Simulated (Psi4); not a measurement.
Psi4 1.11, PBE/def2-svp: In2(mu-F)2(Cl)4 ([F][In]([Cl])[Cl].[F][In]([Cl])[Cl]), 8 atoms. The geometry is a generated start, not checked to be a minimum at this level.

```
Property                                              Value
--------------------------  -------------------------------
task                                                 energy
method                                                  pbe
basis                                              def2-svp
memory                                                 3 GB
maxiter                                                 100
keys of the molecule block                      symmetry c1
scf_type                                       df (default)
diis_max_vecs                                  10 (default)
e_convergence                               1e-06 (default)
d_convergence                               1e-06 (default)
dft_radial_points                              75 (default)
dft_spherical_points                          302 (default)
effective core potentials   those of the basis set, past Kr
basis functions                                         152
grid points                                          169362
```

```xyz
8

In     1.7581    -0.0126    -0.0045
In    -1.7609     0.0042     0.0074
F      0.0071     1.3847     0.0037
Cl     2.4732     0.0112     2.1489
Cl     2.4338    -0.0165    -2.1713
F      0.0038    -1.3963     0.0080
Cl    -2.4644     0.0058     2.1626
Cl    -2.4507     0.0196    -2.1548
```

With the defaults (diis = true, scf_initial_accelerator = adiis, damping_percentage = 0, level_shift = 0, level_shift_cutoff = 0.01, guess = auto, which took SAD, soscf = false) it converges in 9 SCF iterations. One run each on 2 threads, with these changes:
- damping_percentage = 60
- soscf = true
- scf_initial_accelerator = ediis
- guess = sapgau
- damping_percentage = 20
- guess = modhuckel
- diis = false, scf_initial_accelerator = none, damping_percentage = 60
- guess = gwh
- level_shift = 0.1, level_shift_cutoff = 0.001

**Question.** Which of these changes keep the SCF from converging, or lead it to another solution?

**Answer.** No convergence: diis = false, scf_initial_accelerator = none, damping_percentage = 60 (the run ends without SCF convergence in 100 iterations). The rest reach the solution of the defaults.

```csv
setting,SCF iterations,JK calls,end
soscf = true,7,28,same solution
the defaults,9,10,same solution
"level_shift = 0.1, level_shift_cutoff = 0.001",9,10,same solution
scf_initial_accelerator = ediis,9,10,same solution
guess = modhuckel,12,30,same solution
guess = gwh,16,16,same solution
damping_percentage = 20,20,21,same solution
guess = sapgau,22,22,same solution
damping_percentage = 60,60,61,same solution
"diis = false, scf_initial_accelerator = none, damping_percentage = 60",100,101,no convergence
```

An SOSCF iteration holds several JK calls; a Hückel guess adds calls on atoms.
